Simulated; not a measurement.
The starting structures come from a database of crystals and need not be the phases stable at ambient conditions.

By PBEsol, the system below comes out a metal.

Consider the following.

```xyz
8
Lattice="2.8816 0.0000 0.0000 -1.4408 2.4955 0.0000 0.0000 0.0000 12.8534" Properties=species:S:1:pos:R:3 pbc="T T T"
Al     1.4408     0.8318     3.2133
Al     0.0000     1.6637     9.6400
Cr     0.0000     1.6637     5.3334
Cr     1.4408     0.8318     7.5200
Cr     1.4408     0.8318    11.7601
Cr     0.0000     1.6637     1.0933
C      0.0000     0.0000     6.4267
C      0.0000     0.0000     0.0000
```

Space group of this cell: P6_3/mmc. The cell is strained (all lengths scaled by 1.02); by PBEsol its mean pressure is -15.0 GPa.

The current flows along the normal of the first two printed cell vectors, the (001) plane of the conventional cell. The run is non-magnetic (no spin polarisation, so Cr moments were not tried) and without spin-orbit coupling; the value is a mean over 0.1 eV about the Fermi level.

Task: Estimate the ballistic conductance per area that PBEsol run with an electronic-structure code returns for this system.

Result: 0.39 × 10¹⁵ S/m² for both spins.
